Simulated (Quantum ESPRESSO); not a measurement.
## Input and output of a self-consistent single point for FeSi (P2_13, 8 atoms in the cell) (Quantum ESPRESSO)

Method: PBE, PSlibrary ultrasoft (PBE) pseudopotentials (plane waves; Quantum ESPRESSO 7.5).

Input as run:

```fortran
&CONTROL
 calculation = 'scf'
 prefix = 'FeSi'
 outdir = './work'
 pseudo_dir = './'
 tprnfor = .true.
 tstress = .true.
/
&SYSTEM
 ibrav = 0
 nat = 8
 ntyp = 2
 ecutwfc = 55
 ecutrho = 330
 occupations = 'smearing'
 smearing = 'cold'
 degauss = 0.0036749
/
&ELECTRONS
 conv_thr = 1.0d-10
 mixing_beta = 0.3
/
ATOMIC_SPECIES
Fe    55.8450  Fe.pbe-n-rrkjus_psl.1.0.0.UPF
Si    28.0850  Si.pbe-n-rrkjus_psl.1.0.0.UPF
ATOMIC_POSITIONS {crystal}
Fe    0.863090000    0.636910000    0.363090000
Fe    0.636910000    0.363090000    0.863090000
Fe    0.363090000    0.863090000    0.636910000
Fe    0.136910000    0.136910000    0.136910000
Si    0.158700000    0.341300000    0.658700000
Si    0.341300000    0.658700000    0.158700000
Si    0.658700000    0.158700000    0.341300000
Si    0.841300000    0.841300000    0.841300000
K_POINTS {automatic}
5 5 5  0 0 0
CELL_PARAMETERS {angstrom}
   4.402210000     0.000000000     0.000000000
   0.000000000     4.402210000     0.000000000
   0.000000000     0.000000000     4.402210000
```

Output, abridged:

```
     file Fe.pbe-n-rrkjus_psl.1.0.0.UPF: wavefunction(s)  3D renormalized
     Message from routine setup:
     using ibrav=0 with symmetry is DISCOURAGED, use correct ibrav instead
     G-vector sticks info
     --------------------
     sticks:   dense  smooth     PW     G-vecs:    dense   smooth      PW
     Sum        1813    1201    349                58077    31559    4945

     bravais-lattice index     =            0
     lattice parameter (alat)  =       8.3190  a.u.
     unit-cell volume          =     575.7168 (a.u.)^3
     number of atoms/cell      =            8
     number of atomic types    =            2
     number of electrons       =        48.00
     number of Kohn-Sham states=           29
     kinetic-energy cutoff     =      55.0000  Ry
     charge density cutoff     =     330.0000  Ry
     scf convergence threshold =      1.0E-10
     mixing beta               =       0.3000
     number of iterations used =            8  plain     mixing
     Exchange-correlation= PBE
                           (   1   4   3   4   0   0   0)

     crystal axes: (cart. coord. in units of alat)
               a(1) = (   1.000000   0.000000   0.000000 )
               a(2) = (   0.000000   1.000000   0.000000 )
               a(3) = (   0.000000   0.000000   1.000000 )

     reciprocal axes: (cart. coord. in units 2 pi/alat)
               b(1) = (  1.000000  0.000000  0.000000 )
               b(2) = (  0.000000  1.000000  0.000000 )
               b(3) = (  0.000000  0.000000  1.000000 )

     ./Fe.pbe-n-rrkjus_psl.1.0.0.UPF
     Pseudo is Ultrasoft + core correction, Zval =  8.0
     Using radial grid of 1191 points,  6 beta functions with:
     Q(r) pseudized with 0 coefficients

     ./Si.pbe-n-rrkjus_psl.1.0.0.UPF
     Pseudo is Ultrasoft + core correction, Zval =  4.0
     Using radial grid of 1141 points,  6 beta functions with:
     Q(r) pseudized with 0 coefficients

     atomic species   valence    mass     pseudopotential
     Fe                8.00    55.84500     Fe( 1.00)
     Si                4.00    28.08500     Si( 1.00)

     12 Sym. Ops. (no inversion) found ( 9 have fractional translation)

   Cartesian axes

     site n.     atom                  positions (alat units)
         1        Fe     tau(   1) = (   0.8630900   0.6369100   0.3630900  )
         2        Fe     tau(   2) = (   0.6369100   0.3630900   0.8630900  )
         3        Fe     tau(   3) = (   0.3630900   0.8630900   0.6369100  )
         4        Fe     tau(   4) = (   0.1369100   0.1369100   0.1369100  )
         5        Si     tau(   5) = (   0.1587000   0.3413000   0.6587000  )
         6        Si     tau(   6) = (   0.3413000   0.6587000   0.1587000  )
         7        Si     tau(   7) = (   0.6587000   0.1587000   0.3413000  )
         8        Si     tau(   8) = (   0.8413000   0.8413000   0.8413000  )

     number of k points=    11  Marzari-Vanderbilt smearing, width (Ry)=  0.0037
                       cart. coord. in units 2pi/alat
        k(    1) = (   0.0000000   0.0000000   0.0000000), wk =   0.0160000
        k(    2) = (   0.0000000   0.0000000   0.2000000), wk =   0.0960000
        k(    3) = (   0.0000000   0.0000000   0.4000000), wk =   0.0960000
   [... 8 lines left out ...]

     Dense  grid:    58077 G-vectors     FFT dimensions: (  50,  50,  50)

     Smooth grid:    31559 G-vectors     FFT dimensions: (  40,  40,  40)

     Initial potential from superposition of free atoms

     starting charge      47.9957, renormalised to      48.0000

     Self-consistent Calculation

     iteration #  1     ecut=    55.00 Ry     beta= 0.30
     Davidson diagonalization with overlap
     ethr =  1.00E-02,  avg # of iterations =  2.0

     Threshold (ethr) on eigenvalues was too large:
     Diagonalizing with lowered threshold

     Davidson diagonalization with overlap
     ethr =  3.94E-04,  avg # of iterations =  5.2

     total energy              =    -290.90681072 Ry
     estimated scf accuracy    <       0.34273042 Ry

     iteration #  2     ecut=    55.00 Ry     beta= 0.30
     Davidson diagonalization with overlap
     ethr =  7.14E-04,  avg # of iterations =  2.0

     WARNING: integrated charge=    48.00118175, expected=    48.00000000

     total energy              =    -290.92870157 Ry
     estimated scf accuracy    <       0.11007762 Ry

     iteration #  3     ecut=    55.00 Ry     beta= 0.30
     Davidson diagonalization with overlap
     ethr =  2.29E-04,  avg # of iterations =  1.3

     WARNING: integrated charge=    48.00157731, expected=    48.00000000

     total energy              =    -290.92882614 Ry
     estimated scf accuracy    <       0.03190624 Ry

   [... 15 blocks of this kind left out ...]

     iteration # 19     ecut=    55.00 Ry     beta= 0.30
     Davidson diagonalization with overlap
     ethr =  7.52E-12,  avg # of iterations =  1.4

     WARNING: integrated charge=    48.00416511, expected=    48.00000000

     total energy              =    -290.93177427 Ry
     estimated scf accuracy    <          8.5E-10 Ry

     iteration # 20     ecut=    55.00 Ry     beta= 0.30
     Davidson diagonalization with overlap
     ethr =  1.77E-12,  avg # of iterations =  2.5

     End of self-consistent calculation

          k = 0.0000 0.0000 0.0000 (  3911 PWs)   bands (ev):

     0.8894   6.3593   6.3593   6.3593   9.1983   9.1983   9.1983  10.8287
    10.8287  10.8287  11.3385  11.5456  11.5456  11.9058  11.9058  11.9058
    12.4594  12.4594  12.4594  14.1287  14.1287  14.1287  14.3752  14.3752
    15.1327  15.1327  15.1327  17.6164  17.6164

          k = 0.0000 0.0000 0.2000 (  3940 PWs)   bands (ev):

     1.1911   5.0185   6.5355   7.2347   8.5270   9.3706   9.8104  10.2069
    10.2788  11.1402  11.5998  11.7089  11.8354  11.8618  11.9590  11.9983
    12.3414  12.3895  12.7798  13.7797  13.9695  14.2852  14.3695  14.3934
    14.8113  15.0125  15.6970  16.9876  17.0622

   [... 9 blocks of this kind left out ...]

     the Fermi energy is    14.5433 ev

     WARNING: integrated charge=    48.00416408, expected=    48.00000000

!    total energy              =    -290.93177363 Ry
     estimated scf accuracy    <          8.1E-12 Ry
     smearing contrib. (-TS)   =       0.00001250 Ry
     internal energy E=F+TS    =    -290.93178613 Ry

     The total energy is F=E-TS. E is the sum of the following terms:
     one-electron contribution =      25.18393567 Ry
     hartree contribution      =      43.63069817 Ry
     xc contribution           =    -149.07912426 Ry
     ewald contribution        =    -210.66729571 Ry

     convergence has been achieved in  20 iterations

     Forces acting on atoms (cartesian axes, Ry/au):

     atom    1 type  1   force =    -0.00183878    0.00183878   -0.00183878
     atom    2 type  1   force =     0.00183878   -0.00183878   -0.00183878
     atom    3 type  1   force =    -0.00183878   -0.00183878    0.00183878
     atom    4 type  1   force =     0.00183878    0.00183878    0.00183878
     atom    5 type  2   force =    -0.00012702    0.00012702   -0.00012702
     atom    6 type  2   force =     0.00012702   -0.00012702   -0.00012702
     atom    7 type  2   force =    -0.00012702   -0.00012702    0.00012702
     atom    8 type  2   force =     0.00012702    0.00012702    0.00012702

     Total force =     0.006385     Total SCF correction =     0.000000

          total   stress  (Ry/bohr**3)                   (kbar)     P=       79.07
   0.00053752   0.00000000   0.00000000           79.07        0.00        0.00
   0.00000000   0.00053752   0.00000000            0.00       79.07        0.00
   0.00000000   0.00000000   0.00053752            0.00        0.00       79.07

   JOB DONE.
```

The run converged in 20 iterations.

The starting cell comes from a database of computed structures (which also holds hypothetical and non-ambient phases and stackings), without a prior relaxation at this level. Spin polarisation is off. With a pressure of about 8 GPa the cell is away from its equilibrium volume at this level.

Cost on one core of a shared machine: roughly 70 s.
